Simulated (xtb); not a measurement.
xtb 6.7.1, GFN2-xTB: Cd(OMe)2(tmeda) (C[O][Cd]1([O]C)<-[N](C)(C)CC[N]->1(C)C), 35 atoms. The geometry is a generated start, not checked to be a minimum at this level.

```json
{
  "run_flags": "--grad",
  "method": "GFN2-xTB",
  "--acc": "1 (default)",
  "--etemp (K)": "300 (default)",
  "basis_functions": "74",
  "valence_electrons": "78"
}
```

Charge 0 and multiplicity 1 are set for this test and not shown to be the ground state.

One run each on 1 thread. Values of broydamp tried: 0.02, 0.05, 0.1, 0.2, 0.4 (default), 0.6, 0.8, 1.

**Question.** Which value of broydamp needs the fewest SCC iterations, and what happens away from it?

**Answer.** Fewest SCC iterations, within one of each other: 0.4 (default) with 11, 0.6 with 11, 0.8 with 11, 1 with 12. The count rises to 20 at 0.02. All converge to one solution.

| broydamp | SCC iterations | end |
|---|---|---|
| 0.02 | 20 | same solution |
| 0.05 | 17 | same solution |
| 0.1 | 15 | same solution |
| 0.2 | 13 | same solution |
| 0.4 (default) | 11 | same solution |
| 0.6 | 11 | same solution |
| 0.8 | 11 | same solution |
| 1 | 12 | same solution |
